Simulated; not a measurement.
Consider K₂Te in the anti-fluorite structure (space group Fm-3m, No. 225).

```
K2Te
1.0
    0.00000     4.04545     4.04545
    4.04545     0.00000     4.04545
    4.04545     4.04545     0.00000
K Te
2 1
Direct
  0.25000   0.25000   0.25000
  0.75000   0.75000   0.75000
  0.00000   0.00000   0.00000
```

Cartesian axes are those of the cell as printed.

The values are results of PBEsol, no spin-orbit coupling, not measurements.

Now apply this change: the cell is scaled by 0.9850 in all directions, atoms relaxed at fixed cell.

Problem. Predict the stress tensor and what it implies for the stiffness.

Solution. Stress of the strained cell less that of the base (GPa, compression positive):
```
   0.72    0.00    0.00
   0.00    0.72    0.00
   0.00    0.00    0.72
```

Then B = −ΔP/(ΔV/V₀) with ΔV/V₀ = -0.0443 gives secant stiffness values (nonlinear terms included at this strain): B ≈ 16 GPa.

As a check, the harmonic strain energy −½ V₀ Δσ:ε is 4.4 meV/atom; the computed energy rise is 4.3 meV/atom.

No phonon test of stability was made.
